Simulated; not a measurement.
A constructed model of the (111) surface of fcc Al, p(2x2) layer of Bi, one a cell, on the site that continues the host's stacking (bottom of the slab: a bare face, its two planes held)

These are PBE (plane waves to 420 eV, PAW) values and carry that method's errors.

Set-up: 25 atoms, 13.9 Å thick at the start with caps and adatoms (thin: gaps and levels are the slab's own); mesh 8x8x1; 0.1 eV smearing; dipole correction on; 8 atoms held, the rest relaxed; symmetry of the start imposed; no spin, no spin-orbit, no U. It is one candidate, not shown to be the stable structure of the face.

```yaml
work_function_of_the_top_face: 4.03 eV
energy_released_by_relaxation: 0.072 eV
cost: around 60 core-seconds (rough)
```
